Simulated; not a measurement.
We look at the energy of the reaction between neutral defects in Al (fcc, Fm-3m). Reaction: 2 cell B → cell A + 108 Al (fcc). A negative value means that the right-hand side lies lower.

Cell A: a supercell of 108 sites of Al (fcc, Fm-3m) with two times Mn on an Al site (11 Al at 2.75–2.82 Å and 1 Mn at 2.90 Å); the closest two of these centres are 2.9 Å apart; spin state with PBE: parallel moments, net moment 4.5 μB a cell, k-point mesh 3×3×3.
```
CELL_PARAMETERS angstrom
     12.12333     0.00000     0.00000
      0.00000    12.12333     0.00000
      0.00000     0.00000    12.12333
ATOMIC_POSITIONS crystal
  Al 0.00060 0.00036 0.00060
  Al 0.00086 0.16729 0.16730
  Al 0.16782 0.00118 0.16782
  Al 0.16730 0.16729 0.00086
  Al 0.99990 0.00010 0.33299
  Al 0.00104 0.16684 0.49923
  Al 0.16807 0.00169 0.49918
  Al 0.17018 0.16967 0.33376
  Al 0.00083 0.00099 0.66607
  Al 0.00013 0.16609 0.83320
  Al 0.16726 0.00099 0.83251
  Al 0.16874 0.16828 0.66459
  Al 0.99997 0.33333 0.99997
  Al 0.00086 0.49938 0.16730
  Al 0.16993 0.33333 0.16993
  Al 0.16730 0.49938 0.00086
  Al 0.99795 0.33333 0.33265
  Al 0.00104 0.49983 0.49923
  Al 0.16737 0.33333 0.49614
  Al 0.17018 0.49699 0.33376
  Al 0.00039 0.33333 0.66698
  Al 0.00013 0.50057 0.83320
  Al 0.16635 0.33333 0.83294
  Al 0.16874 0.49839 0.66459
  Al 0.00060 0.66631 0.00060
  Al 0.99981 0.83333 0.16626
  Al 0.16782 0.66549 0.16782
  Al 0.16626 0.83333 0.99981
  Al 0.99990 0.66657 0.33299
  Al 0.00061 0.83333 0.50035
  Al 0.16807 0.66497 0.49918
  Al 0.16640 0.83333 0.33309
  Al 0.00083 0.66567 0.66607
  Al 0.99964 0.83333 0.83370
  Al 0.16726 0.66567 0.83251
  Al 0.16669 0.83333 0.66664
  Al 0.33299 0.00010 0.99990
  Al 0.33376 0.16967 0.17018
  Al 0.49918 0.00169 0.16807
  Al 0.49923 0.16684 0.00104
  Al 0.33431 0.99949 0.33431
  Al 0.33727 0.17673 0.49606
  Al 0.49902 0.99949 0.49902
  Al 0.49606 0.17673 0.33727
  Al 0.33416 0.00169 0.66526
  Al 0.33410 0.16684 0.83229
  Al 0.50035 0.00010 0.83344
  Al 0.49958 0.16967 0.66315
  Al 0.33265 0.33333 0.99795
  Al 0.33376 0.49699 0.17018
  Al 0.49614 0.33333 0.16737
  Al 0.49923 0.49983 0.00104
  Mn 0.33212 0.33333 0.33212
  Al 0.33727 0.48994 0.49606
  Mn 0.50121 0.33333 0.50121
  Al 0.49606 0.48994 0.33727
  Al 0.33720 0.33333 0.66596
  Al 0.33410 0.49983 0.83229
  Al 0.50069 0.33333 0.83539
  Al 0.49958 0.49699 0.66315
  Al 0.33299 0.66657 0.99990
  Al 0.33309 0.83333 0.16640
  Al 0.49918 0.66497 0.16807
  Al 0.50035 0.83333 0.00061
  Al 0.33431 0.66718 0.33431
  Al 0.33289 0.83333 0.50044
  Al 0.49902 0.66718 0.49902
  Al 0.50044 0.83333 0.33289
  Al 0.33416 0.66497 0.66526
  Al 0.33298 0.83333 0.83272
  Al 0.50035 0.66657 0.83344
  Al 0.50025 0.83333 0.66694
  Al 0.66607 0.00099 0.00083
  Al 0.66459 0.16828 0.16874
  Al 0.83251 0.00099 0.16726
  Al 0.83320 0.16609 0.00013
  Al 0.66526 0.00169 0.33416
  Al 0.66315 0.16967 0.49958
  Al 0.83344 0.00010 0.50035
  Al 0.83229 0.16684 0.33410
  Al 0.66552 0.00118 0.66552
  Al 0.66603 0.16729 0.83247
  Al 0.83274 0.00036 0.83274
  Al 0.83247 0.16729 0.66603
  Al 0.66698 0.33333 0.00039
  Al 0.66459 0.49839 0.16874
  Al 0.83294 0.33333 0.16635
  Al 0.83320 0.50057 0.00013
  Al 0.66596 0.33333 0.33720
  Al 0.66315 0.49699 0.49958
  Al 0.83539 0.33333 0.50069
  Al 0.83229 0.49983 0.33410
  Al 0.66341 0.33333 0.66341
  Al 0.66603 0.49938 0.83247
  Al 0.83336 0.33333 0.83336
  Al 0.83247 0.49938 0.66603
  Al 0.66607 0.66567 0.00083
  Al 0.66664 0.83333 0.16669
  Al 0.83251 0.66567 0.16726
  Al 0.83370 0.83333 0.99964
  Al 0.66526 0.66497 0.33416
  Al 0.66694 0.83333 0.50025
  Al 0.83344 0.66657 0.50035
  Al 0.83272 0.83333 0.33298
  Al 0.66552 0.66549 0.66552
  Al 0.66708 0.83333 0.83352
  Al 0.83274 0.66631 0.83274
  Al 0.83352 0.83333 0.66708
```

Cell B: a supercell of 108 sites of Al (fcc, Fm-3m) with Mn on an Al site (12 Al at 2.80 Å); spin state with PBE: net moment 2.1 μB a cell, k-point mesh 3×3×3.
```
CELL_PARAMETERS angstrom
     12.12333     0.00000     0.00000
      0.00000    12.12333     0.00000
      0.00000     0.00000    12.12333
ATOMIC_POSITIONS crystal
  Al 0.00000 0.99958 0.00000
  Al 0.00000 0.16653 0.16689
  Al 0.16730 0.00063 0.16730
  Al 0.16689 0.16653 0.00000
  Al 0.00000 0.00022 0.33320
  Al 0.00000 0.16605 0.50000
  Al 0.16722 0.00055 0.50000
  Al 0.16807 0.16750 0.33416
  Al 0.00000 0.00022 0.66680
  Al 0.00000 0.16653 0.83311
  Al 0.16730 0.00063 0.83270
  Al 0.16807 0.16750 0.66584
  Al 0.00000 0.33333 0.00000
  Al 0.00000 0.50014 0.16689
  Al 0.16722 0.33333 0.16722
  Al 0.16689 0.50014 0.00000
  Al 0.00000 0.33333 0.33271
  Al 0.00000 0.50062 0.50000
  Al 0.16424 0.33333 0.50000
  Al 0.16807 0.49917 0.33416
  Al 0.00000 0.33333 0.66729
  Al 0.00000 0.50014 0.83311
  Al 0.16722 0.33333 0.83278
  Al 0.16807 0.49917 0.66584
  Al 0.00000 0.66709 0.00000
  Al 0.00000 0.83333 0.16625
  Al 0.16730 0.66604 0.16730
  Al 0.16625 0.83333 0.00000
  Al 0.00000 0.66644 0.33320
  Al 0.00000 0.83333 0.50000
  Al 0.16722 0.66611 0.50000
  Al 0.16689 0.83333 0.33320
  Al 0.00000 0.66644 0.66680
  Al 0.00000 0.83333 0.83375
  Al 0.16730 0.66604 0.83270
  Al 0.16689 0.83333 0.66680
  Al 0.33320 0.00022 0.00000
  Al 0.33416 0.16750 0.16807
  Al 0.50000 0.00055 0.16722
  Al 0.50000 0.16605 0.00000
  Al 0.33416 0.00140 0.33416
  Al 0.33653 0.16987 0.50000
  Al 0.50000 0.99757 0.50000
  Al 0.50000 0.16987 0.33653
  Al 0.33416 0.00140 0.66584
  Al 0.33416 0.16750 0.83193
  Al 0.50000 0.00055 0.83278
  Al 0.50000 0.16987 0.66347
  Al 0.33271 0.33333 0.00000
  Al 0.33416 0.49917 0.16807
  Al 0.50000 0.33333 0.16424
  Al 0.50000 0.50062 0.00000
  Al 0.33653 0.33333 0.33653
  Al 0.33653 0.49680 0.50000
  Mn 0.50000 0.33333 0.50000
  Al 0.50000 0.49680 0.33653
  Al 0.33653 0.33333 0.66347
  Al 0.33416 0.49917 0.83193
  Al 0.50000 0.33333 0.83576
  Al 0.50000 0.49680 0.66347
  Al 0.33320 0.66644 0.00000
  Al 0.33320 0.83333 0.16689
  Al 0.50000 0.66611 0.16722
  Al 0.50000 0.83333 0.00000
  Al 0.33416 0.66526 0.33416
  Al 0.33271 0.83333 0.50000
  Al 0.50000 0.66910 0.50000
  Al 0.50000 0.83333 0.33271
  Al 0.33416 0.66526 0.66584
  Al 0.33320 0.83333 0.83311
  Al 0.50000 0.66611 0.83278
  Al 0.50000 0.83333 0.66729
  Al 0.66680 0.00022 0.00000
  Al 0.66584 0.16750 0.16807
  Al 0.83270 0.00063 0.16730
  Al 0.83311 0.16653 0.00000
  Al 0.66584 0.00140 0.33416
  Al 0.66347 0.16987 0.50000
  Al 0.83278 0.00055 0.50000
  Al 0.83193 0.16750 0.33416
  Al 0.66584 0.00140 0.66584
  Al 0.66584 0.16750 0.83193
  Al 0.83270 0.00063 0.83270
  Al 0.83193 0.16750 0.66584
  Al 0.66729 0.33333 0.00000
  Al 0.66584 0.49917 0.16807
  Al 0.83278 0.33333 0.16722
  Al 0.83311 0.50014 0.00000
  Al 0.66347 0.33333 0.33653
  Al 0.66347 0.49680 0.50000
  Al 0.83576 0.33333 0.50000
  Al 0.83193 0.49917 0.33416
  Al 0.66347 0.33333 0.66347
  Al 0.66584 0.49917 0.83193
  Al 0.83278 0.33333 0.83278
  Al 0.83193 0.49917 0.66584
  Al 0.66680 0.66644 0.00000
  Al 0.66680 0.83333 0.16689
  Al 0.83270 0.66604 0.16730
  Al 0.83375 0.83333 0.00000
  Al 0.66584 0.66526 0.33416
  Al 0.66729 0.83333 0.50000
  Al 0.83278 0.66611 0.50000
  Al 0.83311 0.83333 0.33320
  Al 0.66584 0.66526 0.66584
  Al 0.66680 0.83333 0.83311
  Al 0.83270 0.66604 0.83270
  Al 0.83311 0.83333 0.66680
```

Reference: Al (fcc, Fm-3m), 108 atoms in the cell, the relaxed perfect crystal repeated, atoms not moved again, k-point mesh 3×3×3 on the run's own vectors.

Plane-wave PAW calculations with the program, its default PAW set, cutoff 420 eV, 500 eV for r2SCAN. The structures are at rest with PBE, within the held lattices; other levels are single points on them. Neutral cells; Fermi-Dirac smearing of at most 0.10 eV in the solids, energies taken to zero width. The lattices are those relaxed with PBE, so at other levels the solids can be strained, which adds to the spread. Larger cells are relaxed from a start prepared with the learned potential CHGNet, on a coarser mesh till forces fall under 0.03 eV/Å, which some starts already meet. A dispersion term (D3(BJ), or D4 for r2SCAN) was computed beside these levels and is taken off wherever the name lacks it. No zero-point or thermal terms. The structures are the rest points that the relaxations reached, not proven lowest. No search over spin orders was made beyond those shown. Values are for these cell sizes. The state moves with the level: A has a net moment of 5.7 μB with r2SCAN and 4.5 μB with PBE; B has a net moment of 2.7 μB with r2SCAN and 2.1 μB with PBE. Cell A has symmetry Cmmm within 0.02 Å and got no random move, so less symmetric positions, which may lie lower, weren't tried. Cell B has symmetry Pm-3m within 0.02 Å and got no random move, so less symmetric positions, which may lie lower, weren't tried.

**Question.** Predict the value from r2SCAN.

**Answer.** 0.05 eV, for 2 cell B → cell A + 108 Al (fcc).

**Question.** List the value at the remaining levels and say how far they part.

**Answer.** 
```tsv
Level	value (eV)	less r2SCAN
PBE	0.06	0.01
```

The levels shown span only 0.01 eV, too little to tell them apart.
